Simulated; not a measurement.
Base system: BN in the h-BN type structure (space group P6_3/mmc, No. 194; layered, stacked along the Cartesian z axis).

Space group P6₃/mmc (No. 194); a = b = 2.506 Å, c = 6.616 Å, α = β = 90.00°, γ = 120.00°

```
atom  site  symmetry       x       y       z
----  ----  --------  ------  ------  ------
B       2c      -6m2  0.3333  0.6667  0.2500
N       2d      -6m2  0.6667  0.3333  0.2500
```

Method: PBE-D3(BJ) (PAW; 420 eV plane waves; spin-orbit coupling left out), earlier PAW set.

Base values:

| Property | Result |
|---|---|
| Smallest direct gap | 4.64 eV |
| Volume per atom | 8.99 Å³ |
| Gap character | indirect, k = (0.267, 1/3, 0) in the run's primitive reciprocal basis → M |

The change: a hydrostatic pressure of 10 GPa.

Question: Estimate the effect on the smallest direct gap, volume per atom and gap character.

Answer: The smallest direct gap shrinks by 0.304 eV to 4.33 eV; the volume per atom drops by 1.38 Å³, from 8.99 Å³ to 7.61 Å³; the gap stays indirect: the valence-band maximum stays near K (its exact place there depends on the k-points sampled), while the conduction-band minimum moves from M to halfway between L and M.

Load acts through the strain it causes; cell and atoms are relaxed under it. No phonon test of stability was made. Competing high-pressure phases were not computed.
